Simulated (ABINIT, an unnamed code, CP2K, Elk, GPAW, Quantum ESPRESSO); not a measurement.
## Code comparison for CdGa2Te4 (I-4, 7 atoms in the cell)

Self-consistent single point, at a second geometry (lattice scaled by 0.98). First geometry:

```xyz
7
Lattice="-3.0592 3.0592 5.8594 3.0592 -3.0592 5.8594 3.0592 3.0592 -5.8594" Properties=species:S:1:pos:R:3 pbc="T T T"
Cd     0.0000     0.0000     0.0000
Ga     3.0592     0.0000     2.9297
Ga     0.0000     0.0000     5.8594
Te     4.4465     1.5614    -1.6081
Te     1.5614     1.6719     1.6081
Te    -1.3873     1.4978     4.2514
Te     1.4978     1.3873     7.4675
```

Shared settings, as the unnamed code writes them: kpoints.mp_grid.grid = 3 3 3; scf.occupations.method = fixed. Potentials and cutoffs stand in the table.

```
code                                                                                             model  ΔF from the first geometry (meV/atom)  pressure (GPa)  largest force (eV/Å)  gap on the mesh (eV)       cutoff
----------------  ------------------------------------------------------------------------------------  -------------------------------------  --------------  --------------------  --------------------  -----------
Elk                LDA (PW92), all-electron FP-LAPW, Elk's shipped species files, default APW+lo basis                                   13.5               –                     –                 1.325     rgkmax 7
CP2K              LDA (Pade form), GPW, DZVP-MOLOPT-SR-GTH basis, GTH-PADE potentials (GTH_POTENTIALS)                                   22.7            3.80                 0.651                 1.426  grid 600 Ry
unnamed                                                            LDA (PW92), PAW files made with PBE                                   13.4            2.86                 0.563                 1.341      default
GPAW                                     LDA (Perdew-Wang 92), GPAW PAW datasets LDA (gpaw-data 1.0.1)                                   12.1            2.78                 0.582                 1.352       600 eV
ABINIT                                                              LDA (PW92), PAW (JTH v2.0 LDA PAW)                                   14.5            2.99                 0.595                 1.329        20 Ha
Quantum ESPRESSO                                   LDA (PZ), GBRV 1.5 ultrasoft (LDA) pseudopotentials                                   16.5            3.03                 0.630                 1.326        50 Ry
```

A dash marks a value that a program does not give, or that is left out as unsure.

Gaps are read on the mesh.

On the unnamed code's run: spin-orbit coupling is off.

The spread over the programs that give each value: ΔF from the first geometry within 10.6 meV/atom; pressure within 1.02 GPa; largest force within 0.088 eV/Å; gap on the mesh within 0.101 eV.

CP2K uses small atom-centred bases, whose incompleteness enters pressures, forces and empty levels differently from a plane-wave cutoff. Elk treats all electrons, but the usual bases taken here (sphere radii, linearisation, local orbitals, empty states) were not tested for convergence, so the values are no reference for the others. The unnamed code's pressure is given at a fixed set of plane waves, as the other plane-wave codes print theirs; with its correction for the finite basis it is 2.89 GPa. The same LDA comes in different parametrisations, which differ slightly. In the force vectors, CP2K (by 0.092) lies more than 0.08 eV/Å from the median of the plane-wave programs.

The starting cell comes from a database of computed structures (which also holds hypothetical and non-ambient phases and stackings), without a prior relaxation at this level. Its lattice was rescaled by a random factor within 2.5 % of one. For this run, on top of that: lattice scaled by 0.98.

Keys are those of the unnamed code.
